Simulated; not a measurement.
## Nb: response to strain

The parent structure is Nb in the bcc (W type) structure (space group Im-3m, No. 229; a = 3.248 Å; relaxed with 0.1 eV smearing). Axes: x, y, z lie along the cube axes.

Strains are applied to the cell and any free atomic positions relax.

All numbers come from LDA (PAW; 420 eV plane waves; no SOC).

Notes on the quantities. energy relative to the base: free energy F.

| case | shortest interatomic distance | energy relative to the base |
|---|---|---|
| base | 281.3 pm | 0 meV/atom |
| tensor shear ε_xy = +0.57 % | 280.3 pm | +0.1 meV/atom |
| tensor shear ε_xy = +0.29 % | 280.8 pm | 0.0 meV/atom |
| tensor shear ε_xy = +2.00 % | 277.6 pm | +0.9 meV/atom |
| tensor shear ε_xy = +1.71 % | 278.1 pm | +0.6 meV/atom |
| tensor shear ε_xy = +1.14 % | ___ | +0.3 meV/atom |
| tensor shear ε_xy = +0.86 % | 279.7 pm | +0.2 meV/atom |
| tensor shear ε_xy = +1.43 % | 278.6 pm | +0.4 meV/atom |

Task: What belongs in the blanks?

Result: 
- tensor shear ε_xy = +1.14 %, shortest interatomic distance: 279.2 pm

Whether these cells are dynamically stable was not tested. All final runs are without spin polarisation.
